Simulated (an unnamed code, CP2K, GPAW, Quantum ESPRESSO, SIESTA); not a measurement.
# Code comparison for Rb₃Zn (I4/mmm, 4 atoms in the cell)

Self-consistent single point.

```
Rb3Zn
1.0
   -3.13969     3.13969     6.31754
    3.13969    -3.13969     6.31754
    3.13969     3.13969    -6.31754
Rb Zn
3 1
Cartesian
  0.00000   3.13969   3.15877
  3.13969   0.00000   3.15877
  0.00000   0.00000   6.31754
  0.00000   0.00000   0.00000
```

Shared settings, as the unnamed code writes them: kpoints.mp_grid.grid = 5 5 5; scf.occupations.method = gaussian; scf.occupations.width = 0.02 Ry. Potentials and cutoffs stand in the table.

| code | model | pressure (GPa) | cutoff |
|---|---|---|---|
| SIESTA | GGA PBEsol, numerical atomic orbitals DZP, PseudoDojo PBEsol standard norm-conserving potentials (rewritten from UPF to PSML) | -0.01 | grid 400 Ry |
| CP2K | PBEsol, GPW, DZVP-MOLOPT-SR-GTH basis, GTH-PBE potentials (GTH_POTENTIALS) | -0.24 | grid 600 Ry |
| Quantum ESPRESSO | PBEsol, GBRV 1.5 ultrasoft (PBESOL) pseudopotentials | -0.33 | 50 Ry |
| GPAW | PBEsol, GPAW PAW datasets PBEsol (made by gpaw-setup) | -0.29 | 800 eV |
| unnamed code | PBEsol, PAW files made with PBE | -0.29 | 30.9 Ry |

The spread over the programs that give each value: pressure within 0.32 GPa.

SIESTA and CP2K use small atom-centred bases, whose incompleteness enters pressures, forces and empty levels differently from a plane-wave cutoff. The unnamed code's pressure is given at a fixed set of plane waves, as the other plane-wave codes print theirs.

The starting cell comes from a database of computed structures (which also holds hypothetical and non-ambient phases and stackings), without a prior relaxation at this level.

Left out of this page: Elk (not drawn, or without a comparable value).

Keys are those of the unnamed code.
